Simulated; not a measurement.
Pt, point defects

Consider a 12-atom supercell of Pt in the fcc (Cu type) structure (space group Fm-3m, No. 225) at its relaxed geometry.

```xyz
12
Lattice="0.0000 3.9701 3.9701 3.9701 -3.9701 3.9701 3.9701 3.9701 0.0000" Properties=species:S:1:pos:R:3 pbc="T T T"
Pt     0.0000     0.0000     0.0000
Pt     1.9850     1.9850     0.0000
Pt     1.9850     0.0000     1.9850
Pt     3.9701     1.9850     1.9850
Pt     3.9701     0.0000     3.9701
Pt     5.9551     1.9850     3.9701
Pt     0.0000     1.9850     1.9850
Pt     1.9850     3.9701     1.9850
Pt     1.9850     1.9850     3.9701
Pt     3.9701     3.9701     3.9701
Pt     3.9701     1.9850     5.9551
Pt     5.9551     3.9701     5.9551
```

One neutral defect a cell, atoms relaxed at fixed cell.

All numbers come from PBE, without spin-orbit coupling, earlier PAW set.

| change | pressure | largest displacement of a host atom from its site in the perfect cell |
|---|---|---|
| perfect supercell | -0.1 GPa | – |
| Sn on a Pt site | 5.4 GPa | 0.02 Å |
| H interstitial (started 1.72 Å from the nearest host atom), symmetric start | 5.5 GPa | 0.12 Å |
| Pt vacancy | … | … |
| Pt interstitial (started 1.72 Å from the nearest host atom), symmetric start | 53.4 GPa | 1.09 Å |
| Pt interstitial (started 1.99 Å from the nearest host atom), symmetric start | 54.6 GPa | 0.34 Å |

**Question.** Complete the table.

**Answer.** 
- Pt vacancy, pressure: -7.5 GPa
- Pt vacancy, largest displacement of a host atom from its site in the perfect cell: 0.07 Å

The cell is small, so the values are those of an ordered compound at a high defect concentration; dilute-limit values will differ. Defects with a symmetric start kept the site's symmetry and may sit on a saddle; the others started slightly shaken. All final runs are without spin polarisation. Pt lies near a magnetic instability that expansion can trigger; it was not tested.
